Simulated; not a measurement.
## Response to strain in BaZrO3

The reference is BaZrO3 in the cubic perovskite structure (space group Pm-3m, No. 221).

```
BaZrO3
1.0
    4.18064     0.00000     0.00000
    0.00000     4.18064     0.00000
    0.00000     0.00000     4.18064
Ba Zr O
1 1 3
Direct
  0.00000   0.00000   0.00000
  0.50000   0.50000   0.50000
  0.50000   0.00000   0.50000
  0.00000   0.50000   0.50000
  0.50000   0.50000   0.00000
```

Cartesian axes are those of the cell as printed.

Strains are applied to the cell and any free atomic positions relax; under biaxial strain the out-of-plane vector relaxes too.

Method: PBEsol (PAW, spin-orbit coupling left out).

Notes on the quantities. energy relative to the base: free energy F.

```tsv
biaxial strain, plane normal [111], relaxed out of plane (%)	energy relative to the base (meV/atom)
-2.5	17.7
-2	11.2
-1.5	?
-1	2.7
-0.5	0.6
0	0.0
```

### Question
Fit ΔE = Aε² + Bε³ (ε in %) to the rows shown and predict the withheld row.

### Answer
Least squares on the printed values gives A = 2.63 and B = -0.081 meV/atom (largest residual 0.1 meV/atom); this predicts 6.2 meV/atom, and the run gives 6.3 meV/atom, in agreement.

No phonon test of stability was made.
